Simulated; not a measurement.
By hand: formation energy of the neutral Cu_Ge in Ge (diamond, Fd-3m)

We look at the formation energy of the neutral Cu_Ge in Ge (diamond, Fd-3m). Reaction: 53 Ge (diamond) + Cu (fcc) → cell A.

A: a supercell of 54 sites of Ge (diamond, Fd-3m) with Cu on a Ge site (4 Ge at 2.39 Å); an odd number of electrons; spin state with PBE: no moments.

The program with PAW potentials; structures come from PBE relaxations, nuclei static, no net charge. The program runs with its default PAW set. Other levels take these structures. The lattices are those relaxed with PBE, so at other levels the solids can be strained. Larger cells are relaxed from a start prepared with the learned potential CHGNet till forces fall under 0.03 eV/Å, which some starts already meet. A dispersion term (D3(BJ), or D4 for r2SCAN) was computed beside these levels and is taken off wherever the name lacks it. The PAW files were made for PBE and serve at the other functionals too. Space groups of crystals are read within 0.01 Å. Mesh and cell size may move defect energies by 0.1 eV or more. Cell A has symmetry F-43m within 0.02 Å and got no random move, so less symmetric positions, which may lie lower, weren't tried.

Total energies of the cells in eV, at zero smearing width. They compare only within one column; the weights balance every element.

```csv
cell,atoms,weight,r2SCAN
A: Ge:Cu_Ge,54,+1,-234682.38185
Ge (diamond),54,−53/54,-232355.35973
Cu (fcc),1,−1,-6631.22729
```

r2SCAN: (-234682.38185) − 53/54 × (-232355.35973) − (-6631.22729) = 1.328 eV.

What follows from the r2SCAN value: With the reservoirs of the reaction as written, and without entropy terms or charged states, the share of sites that hold the defect in equilibrium is exp(−1.33 eV/k_BT) = 2.0×10^-7 at 1000 K.
